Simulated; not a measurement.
For ZrSeS (P3m1, No. 156, 3 atoms in the cell; start mp-1215215), PBEsol (PAW) gives:

```
Quantity                    Value
-------------------  ------------
lattice parameter a       3.678 Å
c axis length             6.024 Å
bulk modulus             19.4 GPa
cohesive energy      5.86 eV/atom
band gap                  0.37 eV
```

### Question
What does r²SCAN (plane waves, PAW) give for the same quantities?

### Answer

- lattice constant a: 3.749 Å (rises by 1.9 %)
- lattice parameter c: 6.269 Å (increases by 4.1 %)
- bulk modulus: 15.5 GPa (decreases by 20 %)
- cohesive energy: 5.41 eV/atom (decreases by 0.45 eV/atom)
- band gap: 1.01 eV (rises by 0.64 eV)

Changes are worked out from the printed values.

Unless a cell is named, each level is at its own relaxed cell (PBEsol 23.52, r²SCAN 25.44 Å³/atom).

Spin–orbit coupling is included only where a level's name says +SOC; with heavier elements it mostly lowers gaps and can invert bands. Density-functional gaps are differences of (generalised) Kohn–Sham levels.

Caveats: the bulk modulus is −V dP/dV from two relaxed cells at ±2 % in volume (PBEsol, r²SCAN); the relaxation could not lower the start's symmetry, so the cell can be a saddle point above a distorted one (PBEsol, r²SCAN). The program's density-functional and Hartree–Fock values are scalar-relativistic unless marked +SOC, with PAW data made under PBE.

A start named mp-… is a Materials Project structure, which need not be a measured phase.
